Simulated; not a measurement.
```xyz
2
Lattice="0.0000 2.0597 2.0566 2.0597 0.0000 2.0566 2.0597 2.0597 0.0000" Properties=species:S:1:pos:R:3 pbc="T T T"
N      0.0000     0.0000     0.0000
V      2.0597     2.0597     2.0566
```

Spin-polarised, with starting moments of sign N0 V+.

The values are results of r2SCAN, without spin-orbit coupling, earlier PAW set, not measurements. Γ-centred 24×24×24 mesh, Fermi–Dirac width 0.1 eV.

Problem. What is the computed largest site moment?

Solution. 0.65 μB.

Problem. What is the computed stress (xx, yy, zz, yz, xz, xy; compression positive)?

Solution. (0.1, 0.1, 0.7, 0.0, 0.0, 0.0) GPa.

Problem. What is the computed space group?

Solution. I4/mmm (No. 139).

Other magnetic orders, which the real material may have, were not ruled out. The cells carry an imposed strain or load. No phonon test of stability was made. The cell was made from VN in the rock salt structure (space group Fm-3m, No. 225; ferromagnetic) by this change: uniaxial strain ε_zz = −0.15 %.
